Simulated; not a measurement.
# NbO3 (P4mm, No. 99; start mp-1220361)

Calculation: HSE06 (plane waves, PAW).

Run with plane-wave cutoff 460 eV, 6×6×6 k mesh, Fermi–Dirac smearing 0.05 eV, spin-polarised start, scalar-relativistic PAW data made under PBE.

Cell (relaxed with PBEsol):

```yaml
crystal:
  lattice:
    - [3.92444, 0.00000, 0.00000]
    - [0.00000, 3.92444, 0.00000]
    - [0.00000, 0.00000, 3.92479]
  atoms:
    - { symbol: Nb, position: [0.00000, 0.00000, 0.99951] }
    - { symbol: O, position: [0.50000, 0.00000, 0.00174] }
    - { symbol: O, position: [0.00000, 0.50000, 0.00174] }
    - { symbol: O, position: [0.00000, 0.00000, 0.50114] }
```

```yaml
magnetic moment (largest site, an O atom, within a sphere): 0.40 μB
```

Note: the magnetic order was assumed, not searched for or taken from measurement; the moments sit mainly on the O atoms, parallel to each other, with a small opposite one on Nb, and add up to 1.00 μB per cell; cell and atoms aren't relaxed at this level (pressure -1.5 GPa).

Moments are spin moments.

Computed values are for the static lattice.

A start named mp-… is a Materials Project structure, which can be a computed phase never made.

The program is an electronic-structure code.
